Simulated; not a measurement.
## polar orthorhombic HfO2 (1 0 0) on wurtzite ZnO (1 0 0) (film strained to the substrate, started from cuts of the bulks and a machine-learned relaxation; metallic at this level, with no gap by band count; slabs Zn30O30 and Hf20O48, which can lie off the formulas)

A periodic stack without vacuum, polar orthorhombic HfO2 (1 0 0) on wurtzite ZnO (1 0 0) (film strained to the substrate, started from cuts of the bulks and a machine-learned relaxation; metallic at this level, with no gap by band count; slabs Zn30O30 and Hf20O48, which can lie off the formulas): substrate slab Zn30O30, film Hf20O48, surface cells [[0, -1], [3, -1]] and [[0, -1], [2, -1]], film strained by -3.0 and +3.8 %, outermost planes OZn/OZn and O/O as cut, which need not be the usual terminations and can put a slab off its formula.

The start was prepared with a machine-learned potential, and the result is one local minimum, with the in-plane cell held and forces under 0.04 eV/Å; the film can end far from its bulk form.

These are PBE (plane waves to 420 eV, PAW) values and carry that method's errors. Spin–orbit coupling is left out; the runs are not spin-polarised; PBE gaps are too small against experiment. Its k-point mesh 5×3×1, Fermi–Dirac width 0.05 eV.

| Quantity | Value |
|---|---|
| interface area | 52.1 Å² |
| period | 29.34 Å |
| heights between the nearest atoms of the two slabs at the two interfaces | 1.12 and 0.86 Å |
| Hf–Zn contacts across the interfaces within 1.22 times the sum of covalent radii | 10, mean 3.40 Å |
| O–Zn contacts across the interfaces within 1.22 times the sum of covalent radii | 7, mean 2.00 Å |
| O–O contacts across the interfaces within 1.22 times the sum of covalent radii | 2, mean 1.49 Å |
| Hf–O contacts across the interfaces within 1.22 times the sum of covalent radii | 1, mean 2.16 Å |

```yaml
crystal:
  lattice:
    - [5.28701, 0.00067, 0.27384]
    - [5.28844, 9.83900, 0.22056]
    - [4.66265, 1.47551, 29.61211]
  atoms:
    - { symbol: Zn, position: [0.10878, 0.47443, 0.06030] }
    - { symbol: Zn, position: [0.77718, 0.81627, 0.05988] }
    - { symbol: Zn, position: [0.48322, 0.13027, 0.05564] }
    - { symbol: Zn, position: [0.50668, 0.65621, 0.01530] }
    - { symbol: Zn, position: [0.17396, 0.98028, 0.01985] }
    - { symbol: Zn, position: [0.88798, 0.31525, 0.01841] }
    - { symbol: O, position: [0.74623, 0.47960, 0.05419] }
    - { symbol: O, position: [0.42552, 0.80504, 0.05367] }
    - { symbol: O, position: [0.09762, 0.14627, 0.05433] }
    - { symbol: O, position: [0.11421, 0.64250, 0.02584] }
    - { symbol: O, position: [0.80626, 0.97138, 0.03189] }
    - { symbol: O, position: [0.46914, 0.31595, 0.02856] }
    - { symbol: Zn, position: [0.19934, 0.29449, 0.15404] }
    - { symbol: Zn, position: [0.85987, 0.62898, 0.15510] }
    - { symbol: Zn, position: [0.53316, 0.96533, 0.15288] }
    - { symbol: Zn, position: [0.56697, 0.46761, 0.11936] }
    - { symbol: Zn, position: [0.23343, 0.80043, 0.11872] }
    - { symbol: Zn, position: [0.90406, 0.13547, 0.11828] }
    - { symbol: O, position: [0.82102, 0.29735, 0.15178] }
    - { symbol: O, position: [0.48606, 0.62976, 0.15175] }
    - { symbol: O, position: [0.15813, 0.96317, 0.15063] }
    - { symbol: O, position: [0.18465, 0.46829, 0.12141] }
    - { symbol: O, position: [0.85476, 0.79694, 0.12286] }
    - { symbol: O, position: [0.52121, 0.13692, 0.12093] }
    - { symbol: Zn, position: [0.26785, 0.11579, 0.25106] }
    - { symbol: Zn, position: [0.93311, 0.44956, 0.25054] }
    - { symbol: Zn, position: [0.59712, 0.78620, 0.25010] }
    - { symbol: Zn, position: [0.63602, 0.28690, 0.21683] }
    - { symbol: Zn, position: [0.29919, 0.62209, 0.21676] }
    - { symbol: Zn, position: [0.96971, 0.95494, 0.21560] }
    - { symbol: O, position: [0.89233, 0.11541, 0.24835] }
    - { symbol: O, position: [0.55692, 0.45086, 0.24787] }
    - { symbol: O, position: [0.22186, 0.78469, 0.24833] }
    - { symbol: O, position: [0.25479, 0.28740, 0.21804] }
    - { symbol: O, position: [0.91943, 0.62141, 0.21849] }
    - { symbol: O, position: [0.58812, 0.95591, 0.21707] }
    - { symbol: Zn, position: [0.32994, 0.93693, 0.35052] }
    - { symbol: Zn, position: [0.00224, 0.27070, 0.34732] }
    - { symbol: Zn, position: [0.66822, 0.60845, 0.34618] }
    - { symbol: Zn, position: [0.70790, 0.10388, 0.31358] }
    - { symbol: Zn, position: [0.36970, 0.44247, 0.31276] }
    - { symbol: Zn, position: [0.03172, 0.77800, 0.31333] }
    - { symbol: O, position: [0.95811, 0.93513, 0.34639] }
    - { symbol: O, position: [0.63317, 0.27047, 0.34153] }
    - { symbol: O, position: [0.29515, 0.60564, 0.34371] }
    - { symbol: O, position: [0.32412, 0.10602, 0.31526] }
    - { symbol: O, position: [0.98853, 0.44334, 0.31441] }
    - { symbol: O, position: [0.65089, 0.78015, 0.31399] }
    - { symbol: Zn, position: [0.41055, 0.75893, 0.45330] }
    - { symbol: Zn, position: [0.06999, 0.09818, 0.44711] }
    - { symbol: Zn, position: [0.73427, 0.43967, 0.44094] }
    - { symbol: Zn, position: [0.76529, 0.93124, 0.41373] }
    - { symbol: Zn, position: [0.44972, 0.25736, 0.40725] }
    - { symbol: Zn, position: [0.10619, 0.60003, 0.40850] }
    - { symbol: O, position: [0.01840, 0.75703, 0.44183] }
    - { symbol: O, position: [0.73098, 0.09486, 0.43320] }
    - { symbol: O, position: [0.39651, 0.42534, 0.42947] }
    - { symbol: O, position: [0.38825, 0.92826, 0.41451] }
    - { symbol: O, position: [0.06359, 0.26764, 0.41053] }
    - { symbol: O, position: [0.72469, 0.60870, 0.40911] }
    - { symbol: Hf, position: [0.51822, 0.51533, 0.55937] }
    - { symbol: Hf, position: [0.08623, 0.96512, 0.55536] }
    - { symbol: Hf, position: [0.94410, 0.52599, 0.63236] }
    - { symbol: Hf, position: [0.46280, 0.01283, 0.63090] }
    - { symbol: Hf, position: [0.21511, 0.22813, 0.54582] }
    - { symbol: Hf, position: [0.90834, 0.72653, 0.51438] }
    - { symbol: Hf, position: [0.73761, 0.27089, 0.64777] }
    - { symbol: Hf, position: [0.24516, 0.77066, 0.65013] }
    - { symbol: O, position: [0.55090, 0.62024, 0.60614] }
    - { symbol: O, position: [0.06459, 0.12514, 0.59969] }
    - { symbol: O, position: [0.06695, 0.62645, 0.57369] }
    - { symbol: O, position: [0.58845, 0.10800, 0.56827] }
    - { symbol: O, position: [0.51695, 0.30382, 0.49148] }
    - { symbol: O, position: [0.38186, 0.60526, 0.49593] }
    - { symbol: O, position: [0.12830, 0.11640, 0.50884] }
    - { symbol: O, position: [0.89655, 0.52555, 0.51304] }
    - { symbol: O, position: [0.41139, 0.36594, 0.53029] }
    - { symbol: O, position: [0.91908, 0.89368, 0.51816] }
    - { symbol: O, position: [0.90977, 0.40280, 0.50131] }
    - { symbol: O, position: [0.47247, 0.81679, 0.51077] }
    - { symbol: O, position: [0.91460, 0.37380, 0.59145] }
    - { symbol: O, position: [0.41097, 0.87488, 0.59685] }
    - { symbol: O, position: [0.39164, 0.40041, 0.61374] }
    - { symbol: O, position: [0.90174, 0.89440, 0.61608] }
    - { symbol: Hf, position: [0.52948, 0.46891, 0.73976] }
    - { symbol: Hf, position: [0.03217, 0.97010, 0.73987] }
    - { symbol: Hf, position: [0.94765, 0.49673, 0.81577] }
    - { symbol: Hf, position: [0.44732, 0.99999, 0.81396] }
    - { symbol: Hf, position: [0.23319, 0.22185, 0.72233] }
    - { symbol: Hf, position: [0.73577, 0.72167, 0.72518] }
    - { symbol: Hf, position: [0.74365, 0.24778, 0.83118] }
    - { symbol: Hf, position: [0.23603, 0.74298, 0.83194] }
    - { symbol: O, position: [0.56426, 0.60888, 0.78379] }
    - { symbol: O, position: [0.06220, 0.11148, 0.78184] }
    - { symbol: O, position: [0.08272, 0.59230, 0.75719] }
    - { symbol: O, position: [0.57912, 0.09180, 0.75474] }
    - { symbol: O, position: [0.53345, 0.14698, 0.66205] }
    - { symbol: O, position: [0.03600, 0.64373, 0.66543] }
    - { symbol: O, position: [0.05747, 0.12156, 0.69097] }
    - { symbol: O, position: [0.56211, 0.62228, 0.69389] }
    - { symbol: O, position: [0.43043, 0.34971, 0.70768] }
    - { symbol: O, position: [0.93360, 0.84873, 0.70968] }
    - { symbol: O, position: [0.90328, 0.37451, 0.68148] }
    - { symbol: O, position: [0.41022, 0.87454, 0.68449] }
    - { symbol: O, position: [0.91120, 0.35995, 0.77261] }
    - { symbol: O, position: [0.40611, 0.85967, 0.77413] }
    - { symbol: O, position: [0.39616, 0.37528, 0.80075] }
    - { symbol: O, position: [0.89270, 0.87472, 0.80113] }
    - { symbol: Hf, position: [0.57395, 0.43433, 0.92270] }
    - { symbol: Hf, position: [0.02125, 0.95636, 0.91963] }
    - { symbol: Hf, position: [0.27534, 0.18330, 0.90896] }
    - { symbol: Hf, position: [0.70692, 0.70419, 0.90518] }
    - { symbol: O, position: [0.64303, 0.56933, 0.95703] }
    - { symbol: O, position: [0.14394, 0.05794, 0.95750] }
    - { symbol: O, position: [0.11084, 0.59026, 0.94963] }
    - { symbol: O, position: [0.61385, 0.07656, 0.94167] }
    - { symbol: O, position: [0.56028, 0.11553, 0.84719] }
    - { symbol: O, position: [0.04413, 0.61287, 0.85085] }
    - { symbol: O, position: [0.08415, 0.09286, 0.87095] }
    - { symbol: O, position: [0.56334, 0.59105, 0.87299] }
    - { symbol: O, position: [0.43247, 0.32758, 0.89408] }
    - { symbol: O, position: [0.92566, 0.82097, 0.89500] }
    - { symbol: O, position: [0.91816, 0.34495, 0.86435] }
    - { symbol: O, position: [0.41270, 0.84373, 0.86295] }
    - { symbol: O, position: [0.91711, 0.31130, 0.95363] }
    - { symbol: O, position: [0.35682, 0.81723, 0.95563] }
    - { symbol: O, position: [0.35961, 0.34677, 0.98613] }
    - { symbol: O, position: [0.00112, 0.68900, 0.97964] }
```
